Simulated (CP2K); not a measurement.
CP2K run on AgCl (rock salt, Fm-3m, with one atom displaced at the start, which lowers the symmetry to I4mm; 2 atoms in the cell): relaxation of the atoms.

Computed with CP2K with PBE, GPW, DZVP-MOLOPT-SR-GTH basis, GTH-PBE potentials (GTH_POTENTIALS).

The change in words: one atom moved by 0.15 angstrom; EXTRAPOLATION: default → USE_GUESS; MAX_FORCE: default → 2e-05; RMS_FORCE: default → 1e-05. Reference geometry:
```
AgCl
1.0
    3.90482     0.00000     0.00000
    1.95241     3.38167     0.00000
    1.95241     1.12722     3.18827
Ag Cl
1 1
Direct
  0.00000   0.00000   0.00000
  0.50000   0.50000   0.50000
```

Reference input (self-consistent single point, DFT PBE, GPW, DZVP-MOLOPT-SR-GTH basis, GTH-PBE potentials (GTH_POTENTIALS)): CUTOFF = 500 Ry; REL_CUTOFF = 50 Ry; SMEAR/METHOD = FERMI_DIRAC; ELECTRONIC_TEMPERATURE = 232.09 K; KPOINTS/SCHEME = MONKHORST-PACK 4 4 4; GAMMA_CENTERED = T; XC_FUNCTIONAL = PBE; Ag/BASIS_SET = DZVP-MOLOPT-SR-GTH; Ag/POTENTIAL = GTH-PBE-q11; Cl/BASIS_SET = DZVP-MOLOPT-SR-GTH; Cl/POTENTIAL = GTH-PBE-q7; METHOD = GPW. This run's input differs from it in these lines:

```diff
@@ -2,3 +2,3 @@
   PROJECT scf
-  RUN_TYPE ENERGY_FORCE
+  RUN_TYPE GEO_OPT
   PRINT_LEVEL LOW
@@ -14,2 +14,3 @@
       EPS_DEFAULT 1E-10
+      EXTRAPOLATION USE_GUESS
     &END QS
@@ -70,3 +71,3 @@
       SCALED
-      Ag       0.00000000     0.00000000     0.00000000
+      Ag       0.02716300     0.02716300    -0.02716300
       Cl       0.50000000     0.50000000     0.50000000
@@ -89,2 +90,18 @@
 &END FORCE_EVAL
+&MOTION
+  &GEO_OPT
+    OPTIMIZER BFGS
+    MAX_ITER 60
+    MAX_FORCE 2E-5
+    RMS_FORCE 1E-5
+  &END GEO_OPT
+  &PRINT
+    &CELL ON
+    &END CELL
+    &RESTART OFF
+    &END RESTART
+    &RESTART_HISTORY OFF
+    &END RESTART_HISTORY
+  &END PRINT
+&END MOTION
```

Log, with long lists cut:

```
 SCF WAVEFUNCTION OPTIMIZATION

  Step     Update method      Time    Convergence         Total energy    Change
     1 NoMix/Diag. 0.20E+00      -     2.08771710       -52.0665802969 -5.21E+01
     2 Broy./Diag. 0.20E+00      -     0.01917879       -51.8814389605  1.85E-01
     3 Broy./Diag. 0.20E+00      -     0.08906194       -51.9450724199 -6.36E-02
     4 Broy./Diag. 0.20E+00      -     0.00679822       -52.0142615800 -6.92E-02
     5 Broy./Diag. 0.20E+00      -     0.00607945       -52.0412717522 -2.70E-02
     6 Broy./Diag. 0.20E+00      -     0.00230554       -52.0446251498 -3.35E-03
   [... 6 lines left out ...]
    13 Broy./Diag. 0.20E+00      -     0.00000353       -52.0279843709 -1.24E-05
    14 Broy./Diag. 0.20E+00      -     0.00000055       -52.0279888976 -4.53E-06
    15 Broy./Diag. 0.20E+00      -     0.00000074       -52.0279871411  1.76E-06
    16 Broy./Diag. 0.20E+00      -     0.00000006       -52.0279874054 -2.64E-07
  *** SCF run converged in    16 steps ***

  Overlap energy of the core charge distribution:               0.00000000003871
  Self energy of the core charge distribution:                -93.59704815638217
  Core Hamiltonian energy:                                     28.33697381533840
  Hartree energy:                                              21.99994922149660
  Exchange-correlation energy:                                 -8.76786228588918
  Electronic entropic energy:                                  -0.00000000000044
  Fermi energy:                                                 0.15728856045634

  Total energy:                                               -52.02798740539809
  Total energy (extrapolated to T->0):                        -52.02798740539787

   [... lines left out ...]
  Fermi energy:                                                 0.15747481501695
  Total energy:                                               -52.02834141451464
  Fermi energy:                                                 0.15729294799461
  Total energy:                                               -52.02860715912539
 ***                    GEOMETRY OPTIMIZATION COMPLETED                      ***
   [... lines left out ...]
  Electronic entropic energy:                                  -0.00000000000095
  Fermi energy:                                                 0.15729294799461

  Total energy:                                               -52.02860715912539
  Total energy (extrapolated to T->0):                        -52.02860715912492

 ENERGY| Total FORCE_EVAL ( QS ) energy [hartree]            -52.028607159125393
```

The run converged. 

Summary of the result:
- Free energy E − TS = -1415.7705 eV
- Top of the valence band (on the code's own zero) = 3.82 eV
- Gap on the k-point mesh = 0.88 eV
- Pressure = 3.18 GPa
- Relaxation steps = 6

The starting cell has typed, rounded lattice constants, without a prior relaxation at this level. Its lattice was rescaled by up to half a per cent. For this run, on top of that: one atom moved by 0.15 angstrom. Values carry the incompleteness of an atom-centred basis.

Cost on one core of a shared machine: roughly 3 min.
